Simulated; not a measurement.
Consider PtS₂ in the CdI2 type structure (space group P-3m1, No. 164; a = 3.5596 Å, c = 4.3822 Å; layered; relaxed with 0.1 eV smearing; at this level the layers sit much closer together than in real PtS₂, so the response along z is that of this collapsed spacing). Axes: x lies along a and z along c of the hexagonal cell.

Computed with PBEsol-D3(BJ) (plane waves to 420 eV, PAW, scalar-relativistic without spin-orbit coupling), earlier PAW set.

Modification: uniaxial stress, 0.5 GPa tension along z, with the cell and atoms free to relax against it.

Task: Predict the new strain response and energy relative to the base.

Result: The strain response (xx, yy, zz) is (−0.10, −0.10, +0.73) %; the energy is nearly the same.

Beyond what the load breaks, stability against distortions was not tested. The final runs are not spin-polarised.

The program is a code for electronic structure.
